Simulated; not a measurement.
The parent structure is MgSe in the rock salt structure (space group Fm-3m, No. 225; a = 5.450 Å). Axes: x, y, z lie along the cube axes.

All numbers come from DFT with PBEsol, PAW potentials and a 420 eV plane-wave cutoff, without spin-orbit coupling.

For the base:

- Smallest direct gap: 2.50 eV
- Band gap: 1.78 eV

Modification: biaxial strain −0.50 %, plane normal [001], relaxed out of plane (Cartesian); in-plane vectors clamped, the third vector and the atoms free.

Predict the new hole mass.

The hole mass amounts to 0.16 mₑ out of plane, 0.78 mₑ in plane (at Γ).

Predict the new smallest direct gap.

The smallest direct gap grows by 0.024 eV (2.50 eV → 2.53 eV).

What does the calculation give for the in-plane stress after the change?

The mean in-plane stress (compression positive) comes out as +0.7 GPa.

How does this affect the band gap?

The band gap drops by 0.03 eV, from 1.78 eV to 1.75 eV.

Predict the new out-of-plane strain.

The out-of-plane strain amounts to +0.27 %.

Masses are band curvatures over ±0.01 Å⁻¹ around the edge. No phonon test of stability was made.
